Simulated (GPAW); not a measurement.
# Several settings converged on Mg (P-3m1, 2 atoms in the cell)

```yaml
crystal:
  lattice:
    - [1.60018, -2.77160, 0.00000]
    - [1.60018, 2.77160, 0.00000]
    - [0.00000, 0.00000, 5.19437]
  atoms:
    - { symbol: Mg, position: [0.33333, 0.66667, 0.25963] }
    - { symbol: Mg, position: [0.66667, 0.33333, 0.75000] }
```

Base method: LDA (Perdew-Wang 92), LCAO dzp, GPAW PAW datasets LDA (gpaw-data 1.0.1) in GPAW.

Base settings: mode = lcao; h = 0.18 Å; basis = dzp; xc = LDA; kpts = 4 4 3; mesh shift (steps) = 0 0 0; occupations.name = fermi-dirac; occupations.width = 0.1 eV; convergence.density = 1e-05 e/electron; convergence.energy = 1e-05 eV/electron.

Core times come from one kind of shared machine, to one figure; runs under 30 s give none.

**The real-space grid spacing h**

The second cell is the first with its lattice scaled by 0.98.

The mesh stays at the base's, so the ladder's end is converged at best in this setting alone.

Only quantities that move along the ladder and can be compared are tabulated.

```csv
h,free energy less the last step's (meV/atom),energy of the compressed cell less the first (meV/atom),largest difference of a force vector from the last step's (eV/Å),core time / last (rough)
0.304 Å,95.59,-12.68,0.010,–
0.285 Å,84.14,-1.24,0.007,–
0.243 Å,14.91,-5.06,0.004,0.1
0.201 Å,11.77,-4.81,0.004,0.1
0.18 Å,2.50,-3.73,0.001,0.4
0.155 Å,2.11,-3.68,0.002,0.3
0.147 Å,0.52,-3.54,0.001,0.7
0.136 Å,0.43,-3.44,0.000,0.6
0.116 Å,0.00,-3.48,0.000,1
```

The number of grid points is a whole number and moves in jumps. At 0.285 Å the compressed cell keeps the grid it had at 0.304 Å, while the first cell already gets a finer one, so the -1.24 meV/atom of that row compares unlike grids.

State of the free energy at the end of the ladder: still drifting one way, by 0.52 meV/atom over the last two steps, so the last step is no safe reference.

Coarsest h that holds the energy of the compressed cell less the first within 1 meV/atom of the last step, with all finer ones: 0.18 Å, at about 0.4 of the last step's time; the step before is off by 1.3 meV/atom.

Coarsest h that holds the forces within 0.005 eV/Å of the last step, with all finer ones: 0.243 Å, at about 0.1 of the last step's time; the step before is off by 0.007 eV/Å.

The energy difference between the two cells stays within 1 meV/atom of the last step's from 0.18 Å on, the total only from 0.147 Å on: much of the error is common to both cells and cancels.

**The grid spacing h for other potential files**

In this ladder: setups = {Mg: 2}, a dataset with only the two 3s electrons in the valence; the basis setting stays dzp. Compression raises the energy here, while it lowers it on the default dataset. That gap is far larger than what the grid spacing changes in this energy difference within this ladder, so convergence in h doesn't show that this pairing of dataset and basis is sound.

The second cell is the first with its lattice scaled by 0.98.

The mesh stays at the base's, so the ladder's end is converged at best in this setting alone.

Only quantities that move along the ladder and can be compared are tabulated.

| h | free energy less the last step's (meV/atom) | energy of the compressed cell less the first (meV/atom) | largest difference of a force vector from the last step's (eV/Å) |
|---|---|---|---|
| 0.243 Å | 7.94 | 27.90 | 0.006 |
| 0.215 Å | 6.59 | 28.16 | 0.016 |
| 0.18 Å | 1.29 | 28.44 | 0.006 |
| 0.164 Å | 1.05 | 28.51 | 0.002 |
| 0.147 Å | 0.03 | 28.59 | 0.001 |
| 0.127 Å | 0.00 | 28.58 | 0.000 |

Coarsest h that holds the free energy within 0.5 meV/atom of the last step, with all finer ones: 0.147 Å; the step before is off by 1.0 meV/atom.

Coarsest h that holds the energy of the compressed cell less the first within 0.5 meV/atom of the last step, with all finer ones: 0.215 Å; the step before is off by 0.68 meV/atom.

Coarsest h that holds the forces within 0.01 eV/Å of the last step, with all finer ones: 0.18 Å; the step before is off by 0.016 eV/Å.

The energy difference between the two cells stays within 1 meV/atom of the last step's from 0.243 Å on, the total only from 0.147 Å on: much of the error is common to both cells and cancels.

**The setting basis**

Moved along: basis.

The second cell is the first with its lattice scaled by 0.98.

The mesh stays at the base's, so the ladder's end is converged at best in this setting alone.

The sets are ordered by size and need not be nested.

Only quantities that move along the ladder and can be compared are tabulated.

```csv
basis (functions),free energy less the last step's (meV/atom),energy of the compressed cell less the first (meV/atom),largest difference of a force vector from the last step's (eV/Å),core time / last (rough)
sz(dzp) (16),173.72,-6.86,0.020,0.4
szp(dzp) (22),154.74,-6.47,0.003,0.8
dz(dzp) (32),41.35,-3.46,0.012,0.5
dzp (38),0.00,-3.73,0.000,1
```

Coarsest basis (functions) that holds the free energy within 5 meV/atom: not settled: the last two steps still differ by 41 meV/atom, over half the tolerance, so the ladder does not show it.

Coarsest basis (functions) that holds the energy of the compressed cell less the first within 2 meV/atom of the last step, with all finer ones: dz(dzp) (32); the step before is off by 2.7 meV/atom.

Coarsest basis (functions) that holds the forces within 0.01 eV/Å: not settled: the last two steps still differ by 0.012 eV/Å, over half the tolerance, so the ladder does not show it.

Two neighbours can agree and both be off: sz(dzp) (16) and szp(dzp) (22) differ by 0.39 meV/atom in the energy of the compressed cell less the first, yet both lie about 3 meV/atom from the last step.

On the base run: the starting cell has typed, rounded lattice constants, without a prior relaxation at this level. Its lattice was rescaled by up to half a per cent. One atom was moved a little off its site on purpose. Values carry the incompleteness of an atom-centred basis. Without a gap this mesh is coarse (it stands for a supercell whose shortest vector is 13 Å).

Left out of this page: 9 runs of the series outside the window shown, repeating another row's setting, or not comparable.
